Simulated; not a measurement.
A structure of InS on InS (InS a predicted or substrate-bound sheet, here free) off equilibrium:

```
CELL_PARAMETERS angstrom
      3.87341     0.00000     0.00000
     -1.93670     3.35447     0.00000
      0.00000     0.00000    31.50000
ATOMIC_POSITIONS crystal
  S  0.66667 0.33333 0.28571
  In 0.33333 0.66667 0.32349
  In 0.33333 0.66667 0.41302
  S  0.66667 0.33333 0.45079
  S  0.00000 0.00000 0.54921
  In 0.66667 0.33333 0.58698
  In 0.66667 0.33333 0.67651
  S  0.00000 0.00000 0.71429
```

These are PBE (plane waves to 420 eV, PAW) values and carry that method's errors. No spin–orbit coupling. Its k-point mesh 9×9×1, Fermi–Dirac width 0.01 eV. A dipole correction is on.

Task: What forces act on the atoms (eV/Å, in the order given)?

Result: 
| atom | Fx | Fy | Fz |
|---|---|---|---|
| S1 | 0.000 | 0.000 | -0.098 |
| In2 | 0.000 | 0.000 | 0.071 |
| In3 | 0.000 | 0.000 | -0.085 |
| S4 | 0.000 | 0.000 | 0.019 |
| S5 | 0.000 | 0.000 | -0.019 |
| In6 | 0.000 | 0.000 | 0.086 |
| In7 | 0.000 | 0.000 | -0.070 |
| S8 | 0.000 | 0.000 | 0.097 |
